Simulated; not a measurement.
# CsGeBr3, pressure series

Base system: CsGeBr₃ in the cubic perovskite structure (space group Pm-3m, No. 221; a = 5.609 Å; a cell from a computed database, its experimental status unchecked).

Cell and atoms are relaxed at each pressure.

Calculations: PBE, no spin-orbit coupling.

Notes on the quantities. enthalpy: H = E + PV relative to the base's energy.

```
change            band gap       enthalpy     density
----------------  --------  -------------  ----------
base               0.76 eV              –  4.19 g/cm³
pressure −2 GPa    1.18 eV  -0.46 eV/atom  3.74 g/cm³
pressure −1 GPa    0.96 eV  -0.23 eV/atom  3.99 g/cm³
pressure 1.8 GPa   0.44 eV  +0.38 eV/atom  4.48 g/cm³
pressure 4.2 GPa   0.06 eV  +0.86 eV/atom  4.80 g/cm³
pressure 9 GPa        zero  +1.73 eV/atom  5.30 g/cm³
pressure 18 GPa       zero  +3.20 eV/atom  5.99 g/cm³
pressure 30 GPa       zero  +4.95 eV/atom  6.68 g/cm³
pressure 45 GPa       zero  +6.92 eV/atom  7.36 g/cm³
pressure 60 GPa       zero  +8.73 eV/atom  7.91 g/cm³
```

The mesh was chosen for an insulator and is coarse for the gapless case. Load acts through the strain it causes; cell and atoms are relaxed under it. Whether these cells are dynamically stable was not tested. Competing high-pressure phases were not computed. The final runs are not spin-polarised. Many cubic perovskites are stable only at high temperature; tilts and polar distortions were not tested. The zero or small gap of CsGeBr3 under pressure 4.2 GPa, CsGeBr3 under pressure 9 GPa, CsGeBr3 under pressure 18 GPa and CsGeBr3 under pressure 30 GPa can change with the level of theory.
